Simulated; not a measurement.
# Formation energy of LiF (I4/mmm) from the elements: levels of theory

Consider the formation energy of LiF (I4/mmm) from the elements. Reaction: Li (bcc) + 1/2 F2 (gas) → LiF (I4/mmm). The sign is products less reactants. The value is per atom of the solid.

LiF (I4/mmm), 4 atoms in the cell, strained: lattice held at the given values. Conventional cell: a = 2.751 Å, b = 2.751 Å, c = 4.118 Å, α = 90.00°, β = 90.00°, γ = 90.00°.

The program with PAW potentials; structures come from PBE relaxations, nuclei static, no net charge. The program runs with its PAW set soft_1. Other levels take these structures. HSE06 runs on coarser k-point meshes, mended by the PBE difference between the two meshes. Some cells are metallic or hold partly filled levels, where a hybrid on a coarse mesh is less sure. The lattices are those relaxed with PBE or held as stated, so at other levels the solids can be strained, which adds to the spread. A dispersion term (D3(BJ), or D4 for r2SCAN) was computed beside these levels and is taken off wherever the name lacks it. Space groups of crystals are read within 0.01 Å.

```csv
Method,value (eV/atom)
PBE,-2.93
PBE+D3(BJ),?
LDA,-3.18
PBEsol,-2.95
RPBE,?
HSE06+D3(BJ),-3.17
```

Task: Complete the blanks.

Result: 
- PBE+D3(BJ), value (eV/atom): -3.03
- RPBE, value (eV/atom): -2.80

The levels shown span 0.38 eV/atom, from LDA (-3.18) to RPBE (-2.80).

Rough cost of one single point on LiF (I4/mmm), against PBEsol's on the same shared machine and with each level's own mesh and cutoff: HSE06 about 7 times (HSE06 on a 6×6×4 mesh, the others on 11×11×7).
